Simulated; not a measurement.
## Effect of Se → As on ZnSe

The reference is ZnSe in the zinc blende structure (space group F-43m, No. 216; a = 5.733 Å).

Perturbation: full substitution Se → As; the structure is relaxed again.

Method: Kohn–Sham DFT with the PBE functional, run with PAW and 420 eV plane waves, scalar-relativistic without spin-orbit coupling. Settings: 14×14×14 k-points, 0.05 eV Fermi–Dirac smearing, for the changed cell.

- Volume per atom: 22.94 Å³ (base 23.55 Å³)
- Density: 5.08 g/cm³ (base 5.09 g/cm³)
- Lattice parameter a: 5.683 Å (base 5.733 Å)
- Space group: F-43m (No. 216) (base F-43m (No. 216))
- Band gap: zero (base 1.15 eV)

Cost of the whole job for the changed cell (relaxation, final SCF and bands): around 26 core-seconds (rough).

Whether these cells are dynamically stable was not tested. As relaxed here, ZnAs is a hypothetical phase, not in the database extracts checked. All final runs are without spin polarisation. An odd electron count without spin: ZnAs.
